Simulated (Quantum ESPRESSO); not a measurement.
**Input and output of a self-consistent single point for CoO (Fm-3m, 4 atoms in the cell) (Quantum ESPRESSO)**

Computed with PBEsol+U, PSlibrary PAW (PBE) pseudopotentials (plane waves; Quantum ESPRESSO).

The input file:

```fortran
&CONTROL
 calculation = 'scf'
 prefix = 'run'
 outdir = './out'
 pseudo_dir = './'
 tprnfor = .true.
 tstress = .true.
/
&SYSTEM
 ibrav = 0
 nat = 4
 ntyp = 3
 ecutwfc = 55
 ecutrho = 330
 occupations = 'smearing'
 smearing = 'gauss'
 degauss = 0.000734986
 nspin = 2
 starting_magnetization(1) = 0.333
 starting_magnetization(2) = -0.333
 input_dft = 'pbesol'
/
&ELECTRONS
 conv_thr = 1e-10
 mixing_beta = 0.5
/
ATOMIC_SPECIES
Co1   58.9332  Co.pbe-n-kjpaw_psl.1.0.0.UPF
Co2   58.9332  Co.pbe-n-kjpaw_psl.1.0.0.UPF
O     15.9990  O.pbe-n-kjpaw_psl.0.1.UPF
ATOMIC_POSITIONS {angstrom}
Co1   0.0000000000    0.0000000000    0.0000000000
Co2   4.1705400000    4.1705400000    4.1705400000
O     2.0852700000    2.0852700000    2.0852700000
O     6.2558100000    6.2558100000    6.2558100000
K_POINTS {automatic}
7 7 7  0 0 0
CELL_PARAMETERS {angstrom}
   4.1705400000     2.0852700000     2.0852700000
   2.0852700000     4.1705400000     2.0852700000
   2.0852700000     2.0852700000     4.1705400000
HUBBARD {atomic}
U Co1-3d 3.32
U Co2-3d 3.32
```

The program printed (abridged):

```
     file Co.pbe-n-kjpaw_psl.1.0.0.UPF: wavefunction(s)  4S 3D renormalized
     file Co.pbe-n-kjpaw_psl.1.0.0.UPF: wavefunction(s)  4S 3D renormalized
     file O.pbe-n-kjpaw_psl.0.1.UPF: wavefunction(s)  2P renormalized

     Message from routine setup:
     using ibrav=0 with symmetry is DISCOURAGED, use correct ibrav instead
     G-vector sticks info
     --------------------
     sticks:   dense  smooth     PW     G-vecs:    dense   smooth      PW
     Sum        1353     899    295                24773    13489    2503

     bravais-lattice index     =            0
     lattice parameter (alat)  =       9.6524  a.u.
     unit-cell volume          =     244.7617 (a.u.)^3
     number of atoms/cell      =            4
     number of atomic types    =            3
     number of electrons       =        30.00
     number of Kohn-Sham states=           19
     kinetic-energy cutoff     =      55.0000  Ry
     charge density cutoff     =     330.0000  Ry
     scf convergence threshold =      1.0E-10
     mixing beta               =       0.5000
     number of iterations used =            8  plain     mixing
     Exchange-correlation= PBESOL
                           (   1   4  10   8   0   0   0)
     Hubbard projectors: atomic
     Hubbard parameters of DFT+U (Dudarev formulation) in eV:
     U(Co1-3d) =  3.3200
     U(Co2-3d) =  3.3200

     crystal axes: (cart. coord. in units of alat)
               a(1) = (   0.816497   0.408248   0.408248 )
               a(2) = (   0.408248   0.816497   0.408248 )
               a(3) = (   0.408248   0.408248   0.816497 )

     reciprocal axes: (cart. coord. in units 2 pi/alat)
               b(1) = (  1.837117 -0.612372 -0.612372 )
               b(2) = ( -0.612372  1.837117 -0.612372 )
               b(3) = ( -0.612372 -0.612372  1.837117 )

     ./Co.pbe-n-kjpaw_psl.1.0.0.UPF
     Pseudo is Projector augmented-wave + core cor, Zval =  9.0
   [... lines left out ...]
        k(    3) = (  -0.1749636  -0.1749636   0.5248907), wk =   0.0174927
   [... 41 lines left out ...]

     Dense  grid:    24773 G-vectors     FFT dimensions: (  60,  60,  60)

     Smooth grid:    13489 G-vectors     FFT dimensions: (  45,  45,  45)

     Initial potential from superposition of free atoms

     starting charge      29.9994, renormalised to      30.0000

     STARTING HUBBARD OCCUPATIONS:

     =================== HUBBARD OCCUPATIONS ===================
     ------------------------ ATOM    1 ------------------------
     Tr[ns(  1)] (up, down, total) =   5.00000  2.00000  7.00000
     Atomic magnetic moment for atom   1 =   3.00000
     SPIN  1
     eigenvalues:
       1.000  1.000  1.000  1.000  1.000
     SPIN  2
     eigenvalues:
       0.400  0.400  0.400  0.400  0.400
     ------------------------ ATOM    2 ------------------------
     Tr[ns(  2)] (up, down, total) =   2.00000  5.00000  7.00000
     Atomic magnetic moment for atom   2 =  -3.00000
     SPIN  1
     eigenvalues:
       0.400  0.400  0.400  0.400  0.400
     SPIN  2
     eigenvalues:
       1.000  1.000  1.000  1.000  1.000

     Number of occupied Hubbard levels =   14.0000

     Atomic wfc used for Hubbard projectors are NOT orthogonalized
     Self-consistent Calculation

     iteration #  1     ecut=    55.00 Ry     beta= 0.50
     Davidson diagonalization with overlap
     ethr =  1.00E-02,  avg # of iterations =  2.2

     =================== HUBBARD OCCUPATIONS ===================
     ------------------------ ATOM    1 ------------------------
     Tr[ns(  1)] (up, down, total) =   4.96887  2.55314  7.52201
     Atomic magnetic moment for atom   1 =   2.41573
     SPIN  1
     eigenvalues:
       0.988  0.988  0.998  0.998  0.998
     SPIN  2
     eigenvalues:
       0.240  0.240  0.687  0.687  0.699
     ------------------------ ATOM    2 ------------------------
     Tr[ns(  2)] (up, down, total) =   2.53896  4.96892  7.50788
     Atomic magnetic moment for atom   2 =  -2.42997
     SPIN  1
     eigenvalues:
       0.241  0.241  0.670  0.694  0.694
     SPIN  2
     eigenvalues:
       0.988  0.988  0.998  0.998  0.998

     Number of occupied Hubbard levels =   15.0299

     total energy              =    -401.05770553 Ry
     estimated scf accuracy    <       0.39450102 Ry

   [... lines left out ...]
     estimated scf accuracy    <       1.89926787 Ry

     total magnetization       =    -2.00 Bohr mag/cell
     absolute magnetization    =     5.26 Bohr mag/cell

   [... 17 blocks of this kind left out ...]

     iteration # 21     ecut=    55.00 Ry     beta= 0.50
     Davidson diagonalization with overlap
     ethr =  1.47E-12,  avg # of iterations =  1.2

     total energy              =    -401.22137061 Ry
     estimated scf accuracy    <          1.0E-10 Ry

     total magnetization       =    -0.00 Bohr mag/cell
     absolute magnetization    =     5.28 Bohr mag/cell

     iteration # 22     ecut=    55.00 Ry     beta= 0.50
     Davidson diagonalization with overlap
     ethr =  3.48E-13,  avg # of iterations =  2.0

     Magnetic moment per site  (integrated on atomic sphere of radius R)
     atom   1 (R=0.168)  charge=  6.6205  magn=  2.4549
     atom   2 (R=0.168)  charge=  6.6205  magn= -2.4549
     atom   3 (R=0.168)  charge=  5.6974  magn=  0.0000
     atom   4 (R=0.168)  charge=  5.6974  magn=  0.0000
     End of self-consistent calculation

     =================== HUBBARD OCCUPATIONS ===================
     ------------------------ ATOM    1 ------------------------
     Tr[ns(  1)] (up, down, total) =   4.97035  2.64024  7.61058
     Atomic magnetic moment for atom   1 =   2.33011
     SPIN  1
     eigenvalues:
       0.989  0.989  0.997  0.997  0.997
     SPIN  2
     eigenvalues:
       0.245  0.245  0.691  0.691  0.769
     ------------------------ ATOM    2 ------------------------
     Tr[ns(  2)] (up, down, total) =   2.64024  4.97035  7.61059
     Atomic magnetic moment for atom   2 =  -2.33010
     SPIN  1
     eigenvalues:
       0.245  0.245  0.691  0.691  0.769
     SPIN  2
     eigenvalues:
       0.989  0.989  0.997  0.997  0.997

     Number of occupied Hubbard levels =   15.2212

 ------ SPIN UP ------------

          k = 0.0000 0.0000 0.0000 (  1701 PWs)   bands (ev):

    -8.3035  -6.8322   3.1367   5.4103   5.4103   7.7837   7.7837   8.3083
     9.0961   9.0968   9.0968   9.7000   9.7000  11.1522  11.1522  11.2872
    13.6734  14.6826  14.6826

          k =-0.0875-0.0875 0.2624 (  1694 PWs)   bands (ev):

    -8.0880  -6.8289   3.5342   5.3194   5.5180   7.0048   7.4873   7.9881
     8.2068   8.9548   9.0786   9.8719  10.2495  11.1100  11.3083  11.3697
    14.1785  14.6104  15.0309

   [... 42 blocks of this kind left out ...]

 ------ SPIN DOWN ----------

          k = 0.0000 0.0000 0.0000 (  1701 PWs)   bands (ev):

    -8.3035  -6.8322   3.1367   5.4103   5.4103   7.7837   7.7837   8.3083
     9.0961   9.0968   9.0968   9.7000   9.7000  11.1522  11.1522  11.2872
    13.6734  14.6826  14.6826

          k =-0.0875-0.0875 0.2624 (  1694 PWs)   bands (ev):

    -8.0880  -6.8288   3.5342   5.3194   5.5180   7.0048   7.4873   7.9881
     8.2068   8.9548   9.0786   9.8719  10.2495  11.1100  11.3083  11.3697
    14.1785  14.6104  15.0309

   [... 42 blocks of this kind left out ...]

     the Fermi energy is    11.6629 ev

!    total energy              =    -401.22137061 Ry
     estimated scf accuracy    <          1.3E-11 Ry
     smearing contrib. (-TS)   =      -0.00000913 Ry
   [... lines left out ...]

     The total energy is F=E-TS. E is the sum of the following terms:
     one-electron contribution =      -8.39964638 Ry
     hartree contribution      =      39.54836252 Ry
     xc contribution           =     -79.49559883 Ry
     ewald contribution        =    -165.99548487 Ry
     Hubbard energy            =       0.24509334 Ry
     one-center paw contrib.   =    -187.12408727 Ry

     total magnetization       =     0.00 Bohr mag/cell
     absolute magnetization    =     5.28 Bohr mag/cell

     convergence has been achieved in  22 iterations

     Forces acting on atoms (cartesian axes, Ry/au):

     atom    1 type  1   force =    -0.00000000    0.00000000    0.00000000
     atom    2 type  2   force =     0.00000000    0.00000000    0.00000000
     atom    3 type  3   force =     0.00000004    0.00000004    0.00000004
     atom    4 type  3   force =    -0.00000004   -0.00000004   -0.00000004

     Total force =     0.000000     Total SCF correction =     0.000002
     SCF correction compared to forces is large: reduce conv_thr to get better values

          total   stress  (Ry/bohr**3)                   (kbar)     P=       22.10
   0.00015022   0.00037155   0.00037155           22.10       54.66       54.66
   0.00037155   0.00015022   0.00037155           54.66       22.10       54.66
   0.00037155   0.00037155   0.00015022           54.66       54.66       22.10

   JOB DONE.
```

The run converged in 22 iterations.

The starting cell has typed, rounded lattice constants, without a prior relaxation at this level. Its lattice was rescaled by a random factor within 2.5 % of one. The magnetic order is the one reached from the typed start; others were not searched systematically. The state reached here is metallic, with the minority-spin t2g levels of Co all partly filled, whereas real CoO is an insulator. A state with broken orbital symmetry, which can open the gap and lie lower, was not tried. The off-diagonal stresses should not be trusted, since the shear stress printed with these PAW files has a known fault.

Cost on one core of a shared machine: roughly 3 min.
